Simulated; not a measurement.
The parent structure is ZnTe in the zinc blende structure (space group F-43m, No. 216; a = 6.179 Å). Axes: x, y, z lie along the cube axes.

(Cell as relaxed with PBE.)

Levels (PAW): PBE (420 eV, scalar-relativistic without spin-orbit coupling); PBEsol (420 eV, no spin-orbit coupling).

Each level relaxes its own structure.

| base | PBE | PBEsol |
|---|---|---|
| volume per atom | 29.49 Å³ | 27.90 Å³ |
| lattice parameter a | 6.179 Å | 6.066 Å |
| band gap | 1.08 eV | 1.24 eV |

Perturbation: a free-standing slab of 2 layers (4 atoms, 2 a layer) is cut normal to [110], with 15 Å of vacuum and the in-plane cell held at bulk.

```tsv
quantity	PBE	PBEsol
excess energy per area of both faces (slab less bulk energy over the cell's area; two layers are too thin for half of it to be a converged surface energy)	0.37 J/m²	0.56 J/m²
gap character	indirect, Γ → Γ–Z (67 % along)	indirect, Γ → Γ–Z (50 % along)
valence-band top at Γ (three highest levels, from the VBM)	0.00, -0.84, -1.16 eV	0.00, -0.94, -1.33 eV
shift of the gap caused by the change	+1.25 eV	+1.09 eV
```

PBE's excess energy per area of both faces lies 0.19 J/m² below PBEsol's; PBE's shift of the gap caused by the change lies 0.16 eV above PBEsol's; both make the slab's gap indirect, with the conduction-band bottom on Γ–Z but at different points of it. Neither level is exact; PBEsol is the comparison here, not a measurement.

The excess energy carries the mismatch between the slab's and the bulk's meshes. With Te present, leaving out spin-orbit coupling can change the band edges. Whether these cells are dynamically stable was not tested. Labels are those of the standard path for the cell's own space group; in the slab, Γ–Z runs in the plane, along the parent's [001], not across the vacuum.
